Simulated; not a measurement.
# HfMnF6 (space group Fm-3m, No. 225; ferromagnetic; a cell from a computed database, its experimental status unchecked)

Space group Fm-3m (No. 225); a = b = c = 8.237 Å, α = β = γ = 90.00°

```tsv
atom	site	symmetry	x	y	z
Hf	4b	m-3m	0.5000	0.5000	0.5000
Mn	4a	m-3m	0.0000	0.0000	0.0000
F	24e	4m.m	0.0000	0.0000	0.2573
```
(The calculation used a cell of 8 atoms; values per cell refer to that cell.)

Level of theory: PBEsol+U (U_eff on d states: Mn 3.90 eV), PAW, cutoff 420 eV, no SOC. Γ-centred 7×7×7 mesh, Fermi–Dirac width 0.05 eV.

The volume per atom comes out as 17.47 Å³, the density is 4.13 g/cm³ and the band gap is 4.92 eV, indirect, L → Γ. The electron mass is 0.60 mₑ and the magnetic state is ferromagnetic. The total energy is -3034.727 eV/atom (σ→0; compares only within this code and set-up).

The magnetic state is the one reached from the starting moments; the real material's order can differ, and small cells can't hold many antiferromagnetic ones. With Hf present, leaving out spin-orbit coupling can change the band edges. Masses are band curvatures over ±0.01 Å⁻¹ around the edge. Whether these cells are dynamically stable was not tested. The U values are a database's picks, fitted on other projectors than the ortho-atomic ones used here.
